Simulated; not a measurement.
**Worked sum: formation energy of V_Ti in Ti (hcp, P6₃/mmc)**

Subject: the formation energy of V_Ti in Ti (hcp, P6₃/mmc). Reaction: 35 Ti (hcp) → cell A.

A: a supercell of 36 sites of Ti (hcp, P6₃/mmc) with one empty Ti site amid 12 Ti; spin state with PBE: run without spin.

The program with PAW potentials; structures come from PBE relaxations, nuclei static, no net charge. The program runs with its PAW set soft_1. Other levels take these structures. The lattices are those relaxed with PBE, so at other levels the solids can be strained. Larger cells are relaxed from a start prepared with the learned potential CHGNet, on a coarser mesh till forces fall under 0.03 eV/Å, which some starts already meet. Space groups of crystals are read within 0.01 Å. Mesh and cell size may move defect energies by 0.1 eV or more. Cell A has symmetry P-6m2 within 0.02 Å and got no random move, so less symmetric positions, which may lie lower, weren't tried.

Total energies of the cells in eV, at zero smearing width. They compare only within one column; the weights balance every element.

| cell | atoms | weight | r2SCAN+D4 |
|---|---|---|---|
| A: Ti:V_Ti | 35 | +1 | -87652.88447 |
| Ti (hcp) | 36 | −35/36 | -90159.80688 |

r2SCAN+D4: (-87652.88447) − 35/36 × (-90159.80688) = 2.483 eV.

What follows from the r2SCAN+D4 value: With the reservoirs of the reaction as written, and without entropy terms or charged states, the share of sites that hold the defect in equilibrium is exp(−2.48 eV/k_BT) = 3.2×10^-13 at 1000 K.
